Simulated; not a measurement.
# Sensitivity of a calculation on SiO2 (P3_121, 9 atoms in the cell) to its settings

```yaml
crystal:
  lattice:
    - [4.89875, 0.00000, 0.00000]
    - [-2.44937, 4.24244, 0.00000]
    - [0.00000, 0.00000, 5.41338]
  atoms:
    - { symbol: Si, position: [0.53109, 0.53109, 0.00000] }
    - { symbol: Si, position: [0.46891, 0.00000, 0.33333] }
    - { symbol: Si, position: [0.00000, 0.46891, 0.66667] }
    - { symbol: O, position: [0.26922, 0.41339, 0.78489] }
    - { symbol: O, position: [0.58661, 0.85583, 0.11822] }
    - { symbol: O, position: [0.14417, 0.73078, 0.45156] }
    - { symbol: O, position: [0.41339, 0.26922, 0.21511] }
    - { symbol: O, position: [0.85583, 0.58661, 0.88178] }
    - { symbol: O, position: [0.73078, 0.14417, 0.54844] }
```

Base run A: HSE06, PAW files made with PBE run with an electronic-structure code, self-consistent single point.

Its settings: basis.ecutwfc = 30.9 Ry; kpoints.mp_grid.grid = 4 4 3; hamiltonian.xc = hse06; hamiltonian.pseudopotentials = {kind: paw} (the program's default PAW files); scf.occupations.method = fixed.

The starting cell comes from a database of computed structures (which also holds hypothetical and non-ambient phases and stackings), without a prior relaxation at this level. Its lattice was rescaled by a random factor within 2.5 % of one. The program's pressure includes its estimate of the finite-basis (Pulay) stress.

ΔF is the free energy per atom less that of run A. A dash stands where there is no value to compare (another energy zero or no entropy term, no result, no spin, no clean gap, or a mesh too coarse for one). Total energies depend on the potentials, the functional and any Hubbard or dispersion term, so they are compared only between runs that share all of them.

These are the values that this program gave, and no reference. The gap on the mesh is taken only over the k-points of each run.

```tsv
run	change	ΔF (meV/atom)	pressure (GPa)	largest force (eV/Å)	gap on the mesh (eV)	k-points
A	base	0.00	2.27	0.062	7.887	9
B	hamiltonian.xc: hse06 → pbe [PBE]	–	7.67	0.405	6.049	9
C	hamiltonian.xc: hse06 → pbe0 [PBE0]	–	2.14	0.055	8.652	9
D	kpoints.mp_grid.grid: 4 4 3 → 5 5 4; kpoints.mp_grid.shift: default → 0.5 0.5 0.5	0.02	2.27	0.062	8.227	30
E	scf.convergence.dr2_threshold: default (1e-07 eV) → 1e-06 eV	0.00	2.27	0.062	7.887	9
F	scf.exx.singularity: default → wigner_seitz	0.00	2.27	0.062	7.887	9
G	scf.mixing.algorithm: default (the program chose MSR1) → anderson	0.00	2.27	0.062	7.887	9
```

Run D against A: The free energy stays essentially unchanged (within 1 meV/atom), the pressure stays at 2.27 GPa, the largest force stays at 0.062 eV/Å and the gap on the mesh goes from 7.887 to 8.227 eV. The band gap itself hasn't changed: the shifted mesh leaves out Γ, where the conduction band has its minimum, so the gap read off its points is too large.

Run B against A: The pressure goes from 2.27 to 7.67 GPa, the largest force goes from 0.062 to 0.405 eV/Å and the gap on the mesh goes from 7.887 to 6.049 eV.

Keys are those of the program.
